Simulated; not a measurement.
SnO$_{2}$ under load (space group P4_2/mnm), the program with PBE, rigid bands. Condition of this run: uniaxial stress along c of -2 GPa (compression positive) (the target of the relaxation). Band gap 0.97 eV, N_c = 1.92e18 cm⁻³ and N_v = 4.82e19 cm⁻³ at 300 K, conductivity masses along x (a = (4.76, 0.00, 0.00) Å; b = (0.00, 4.76, 0.00) Å; c = (0.00, 0.00, 3.23) Å) of 0.198 mₑ (electrons) and 1.46 mₑ (holes). Take k_BT = 0.02585 eV.

Task: What thermal injection velocity √(2k_BT/πm) limits a ballistic channel along the direction named?

Result: 1.21e7 cm/s for electrons and 4.45e6 cm/s for holes, a ratio of √(m_h/m_e) = 2.72, for dilute carriers.

Task: Find the intrinsic carrier density and the intrinsic Fermi level.

Result: n_i = √(N_c N_v) exp(−E_g/2k_BT) = 9.62e18 × exp(−18.76) = 6.8e10 cm⁻³. The level lies (k_BT/2) ln(N_v/N_c) = 42 meV from mid-gap (positive towards the conduction band). Each 0.1 eV added to the gap lowers n_i by a factor of 6.9.

Task: A film of it is 5 nm thick, with its normal along the direction named. Estimate the confinement energies in an infinite well.

Result: ħ²π²/(2m t²) = 0.376 eV·nm²/(m/mₑ × t²) gives 76.0 meV for electrons and 10.3 meV for holes, so the gap would widen to about 1.06 eV. Finite barriers and nonparabolic bands lower this, and with several valleys or bands the heaviest mass along the normal sets the lowest level, not this average.

Rigid bands with the computed gap; masses take one relaxation time for all states. Spin-orbit coupling is left out; where it splits the top of the valence band, N_v and the p-type Seebeck coefficient come out somewhat high without it. Geometry: cell and atoms relaxed with PBEsol.
